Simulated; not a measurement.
RbCl: thickness series

Start from RbCl in the rock salt structure (space group Fm-3m, No. 225).

```yaml
crystal:
  lattice:
    - [0.00000, 3.34891, 3.34891]
    - [3.34891, 0.00000, 3.34891]
    - [3.34891, 3.34891, 0.00000]
  atoms:
    - { symbol: Cl, position: [0.00000, 0.00000, 0.00000] }
    - { symbol: Rb, position: [0.50000, 0.50000, 0.50000] }
```

Cartesian axes are those of the cell as printed.

Free-standing slabs (2 atom(s) a layer) normal to the z axis with 15 Å of vacuum; in-plane cell held at bulk.

Levels (PAW): PBE (420 eV, scalar-relativistic without spin-orbit coupling); r2SCAN (500 eV, without spin-orbit coupling).

The base cell above is that of PBE; each level relaxes its own structures.

```tsv
case	band gap, PBE	band gap, r2SCAN
1 layer	4.44 eV	…
2 layers	4.70 eV	…
3 layers	4.69 eV	5.49 eV
4 layers	4.70 eV	…
5 layers	4.71 eV	5.48 eV
6 layers	4.71 eV	5.48 eV
7 layers	4.71 eV	5.47 eV
```

Problem. Some entries are withheld; estimate them.

Solution. 
- 1 layer, band gap, r2SCAN: 5.35 eV
- 2 layers, band gap, r2SCAN: 5.51 eV
- 4 layers, band gap, r2SCAN: 5.49 eV

PBE lies below r2SCAN in every row. At both levels the single layer has the smallest gap, and from 2 to 7 layers the gap changes by only a few hundredths of an eV.

Stability against distortions was not tested.
